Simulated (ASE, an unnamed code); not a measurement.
One thermal frame of composition CaAl2(SiO4)2, cell Ca6Al12Si12O48, first heated far above this temperature, then brought to it [in the CHGNet run: some atoms moved, others hardly; mean temperature 2274 K (target 2290 K); density 2.42 g/cm³, volume +5 % from the start cell's], 2290 K, computed in the unnamed code (plane waves, PAW) at several levels on the same positions and k-sampling (Γ only); no spin polarisation or spin-orbit coupling. The electrons are smeared at the frame's temperature (Fermi–Dirac width 0.2 eV), so states on both sides of so small a gap are partly filled, and hybrids open it less than they would with whole occupations. This frame's PBE gap is the smallest of six frames from the run (mean 1.2 eV).

Warnings of the HSE06 run: stress exchange threshold loose, stress scf threshold loose. Warnings of the PBE0 run: stress exchange threshold loose, stress scf threshold loose. 

The frame comes from MD with CHGNet (ASE). The base level is PBE (cutoff 420 eV), whose static pressure on this k-sampling is 3.1 GPa. On the run's last frame a denser k-mesh moved the forces by 0.023 eV/Å rms, the static pressure by -0.04 GPa and the free energy by -1 meV/atom, which is about how far such values are converged. That check is the base level's; hybrids converge more slowly with the size of the cell. Differences between levels on one k-sampling err less than the absolute values. Cutoffs of the other levels: 500 eV for r2SCAN, the files' default (420 eV for most) otherwise. Volume per atom 14.67 Å³.

```json
[
 {"level": "PBE", "static pressure less the base's (GPa)": "0", "rms force change from the base (eV/Å)": "0", "gap at the supercell's Γ (eV)": "0.68", "cost": "(base)"},
 {"level": "r2SCAN", "static pressure less the base's (GPa)": "-4.0", "rms force change from the base (eV/Å)": "0.22", "gap at the supercell's Γ (eV)": "0.78", "cost": "very roughly 110 core-seconds"},
 {"level": "HSE06", "static pressure less the base's (GPa)": "-4.2", "rms force change from the base (eV/Å)": "0.31", "gap at the supercell's Γ (eV)": "1.06", "cost": "roughly 9 core-minutes"},
 {"level": "PBEsol", "static pressure less the base's (GPa)": "-2.6", "rms force change from the base (eV/Å)": "0.07", "gap at the supercell's Γ (eV)": "0.67", "cost": "around 26 core-seconds (rough)"},
 {"level": "LDA", "static pressure less the base's (GPa)": "-6.3", "rms force change from the base (eV/Å)": "0.21", "gap at the supercell's Γ (eV)": "0.65", "cost": "very roughly 23 core-seconds"},
 {"level": "PBE0", "static pressure less the base's (GPa)": "-4.4", "rms force change from the base (eV/Å)": "0.34", "gap at the supercell's Γ (eV)": "1.49", "cost": "roughly 9 core-minutes"}
]
```

The unnamed code is a quantum-chemistry and plane-wave program.
